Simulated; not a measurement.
# By hand: energy of the reaction between neutral defects in SiC (4H, P6₃mc)

Subject: the energy of the reaction between neutral defects in SiC (4H, P6₃mc). Reaction: cell B + Si (diamond) → cell A. Negative: the products are lower in energy.

A: a supercell of 72 sites of SiC (4H, P6₃mc) with Ge off the lattice sites (3 C at 1.98 Å and 6 Si at 2.32–2.41 Å); spin state with PBE: run without spin.

B: a supercell of 72 sites of SiC (4H, P6₃mc) with Ge on a Si site (4 C at 1.96–1.98 Å); spin state with PBE: run without spin.

Setting: static, neutral cells (PAW) whose structures rest at the PBE level. The program runs with its PAW set soft_1. Other levels take these structures. The lattices are those relaxed with PBE, so at other levels the solids can be strained, which adds to the spread. Larger cells are relaxed from a start prepared with the learned potential CHGNet, on a coarser mesh till forces fall under 0.03 eV/Å, which some starts already meet. A dispersion term (D3(BJ), or D4 for r2SCAN) was computed beside these levels and is taken off wherever the name lacks it. Space groups of crystals are read within 0.01 Å. Cell B has symmetry P3m1 within 0.02 Å and got no random move, so less symmetric positions, which may lie lower, weren't tried.

Total energies of the cells in eV, at zero smearing width. They compare only within one column; the weights balance every element.

```tsv
cell	atoms	weight	r2SCAN	LDA
A: SiC:Ge_i	73	+1	-36378.29802	-34884.05036
B: SiC:Ge_Si	72	−1	-35750.26674	-34284.69016
Si (diamond)	2	−1/2	-1278.12992	-1217.28378
```

r2SCAN: (-36378.29802) − (-35750.26674) − 1/2 × (-1278.12992) = 11.034 eV.

LDA: (-34884.05036) − (-34284.69016) − 1/2 × (-1217.28378) = 9.282 eV.

What follows from the r2SCAN value: Per mole of the reaction as written, 11.034 eV × 96.485 = 1064.6 kJ.
